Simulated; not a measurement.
**Step by step: surface energy of the AlV2C(0001) slab, the mean of its two faces**

This concerns the surface energy of the AlV2C(0001) slab, the mean of its two faces. Reaction: 2 AlV2C (P6₃/mmc) → cell A.

A: a slab of AlV2C (P6₃/mmc) cut along (0001), 8 atoms, hexagonal cell of 2.91 Å (7.3 Å²), symmetry P3m1, 10.9 Å thick under 16 Å of vacuum, in-plane vectors held at the crystal's; planes from bottom to top: (Al | V | C | V) × 2, its two faces unlike (dipole correction applied); all atoms within 0.5 Å of the crystal's sites, so no reconstruction; the host is a cell from a database of computed structures that this text hasn't matched to a measured one; spin state with PBE: no moments.

The program with PAW potentials; structures come from PBE relaxations, nuclei static, no net charge. The program runs with its default PAW set. A dispersion term (D3(BJ), or D4 for r2SCAN) was computed beside these levels and is taken off wherever the name lacks it.

Total energies of the cells in eV, at zero smearing width. They compare only within one column; the weights balance every element.

| cell | atoms | weight | PBE |
|---|---|---|---|
| A: AlV2C(0001) slab | 8 | +1 | -13228.64483 |
| AlV2C (P6₃/mmc) | 8 | −1 | -13230.76433 |

PBE: (-13228.64483) − (-13230.76433) = 2.1195 eV; dividing by 2 × 7.314 Å² and converting at 16.022 J/m² per eV/Å² gives 2.32 J/m².
